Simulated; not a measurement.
(KNbO3)4/(NaNbO3)4 cubic perovskite (001) superlattice on KNbO3 (KNbO3 and NaNbO3 held in this type, which need not be the stable form; untilted and non-polar, as the cell's symmetry holds it, where a distortion can lie lower), space group P4/mmm.

The geometry comes from a PBE relaxation.

```xyz
40
Lattice="4.0264 0.0000 0.0000 0.0000 4.0264 0.0000 0.0000 0.0000 31.9342" Properties=species:S:1:pos:R:3 pbc="T T T"
K      0.0000     0.0000     0.0039
O      2.0132     2.0132     0.0118
Nb     2.0132     2.0132     2.0246
O      2.0132     0.0000     2.0234
O      0.0000     2.0132     2.0234
K      0.0000     0.0000     4.0376
O      2.0132     2.0132     4.0379
Nb     2.0132     2.0132     6.0510
O      2.0132     0.0000     6.0510
O      0.0000     2.0132     6.0510
K      0.0000     0.0000     8.0644
O      2.0132     2.0132     8.0642
Nb     2.0132     2.0132    10.0775
O      2.0132     0.0000    10.0786
O      0.0000     2.0132    10.0786
K      0.0000     0.0000    12.0981
O      2.0132     2.0132    12.0902
Nb     2.0132     2.0132    14.1062
O      2.0132     0.0000    14.1308
O      0.0000     2.0132    14.1308
Na     0.0000     0.0000    16.0837
O      2.0132     2.0132    16.0817
Nb     2.0132     2.0132    18.0600
O      2.0132     0.0000    18.0602
O      0.0000     2.0132    18.0602
Na     0.0000     0.0000    20.0391
O      2.0132     2.0132    20.0390
Nb     2.0132     2.0132    22.0181
O      2.0132     0.0000    22.0181
O      0.0000     2.0132    22.0181
Na     0.0000     0.0000    23.9971
O      2.0132     2.0132    23.9972
Nb     2.0132     2.0132    25.9762
O      2.0132     0.0000    25.9761
O      0.0000     2.0132    25.9761
Na     0.0000     0.0000    27.9525
O      2.0132     2.0132    27.9545
Nb     2.0132     2.0132    29.9301
O      2.0132     0.0000    29.9054
O      0.0000     2.0132    29.9054
```

Computed with HSE06 (plane waves to 420 eV, PAW). Spin–orbit coupling is left out; the runs are not spin-polarised. Its k-point mesh 4×4×1, Fermi–Dirac width 0.01 eV. HSE06 ran on meshes of its own (4×4×1); its edges and gaps are taken over the mesh and over extra points off it, mostly where PBE has its edges.

Task: List the levels next to the gap at (0.500, 0.500, 0.000) of this cell's own (folded) zone, from the top of the valence band (the table ends after a fixed count of bands, which can cut a degenerate set).

Result: 
```tsv
band	E − E_v (eV)
v4	-0.067
v3	-0.015
v2	-0.006
v1	0.000
c1	5.470
c2	5.470
c3	5.610
c4	5.610
```
